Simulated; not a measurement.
Surface energy of the (010) surface of black phosphorus in its 1x1 cell, outermost plane spacing 2.17 Å in the ideal cut, worked from total energies, which count from the potentials' own zero.

Calculation: PBE with D3(BJ) dispersion (plane waves to 420 eV, PAW).

Set-up: 12 atoms, 12.4 Å thick at the start; mesh 11x9x1; 0.1 eV smearing; dipole correction on; all atoms relaxed; start symmetry kept, larger cells not searched; no spin, no spin-orbit, no U.

| quantity | value |
|---|---|
| slab, P12 | -9071.8901 eV |
| bulk cell, P4, on the slab's in-plane mesh | -3024.1601 eV |
| area of one face | 13.845 Å² |

Q: What surface energy follows, as the mean over the slab's two faces?

A: the slab holds N = 3 bulk cells, so E(slab) − N·E(bulk) = 0.590 eV. Divided by 2A = 27.69 Å² this is 21.3 meV/Å², and with 1 eV/Å² = 16.02 J/m², γ = 0.34 J/m².
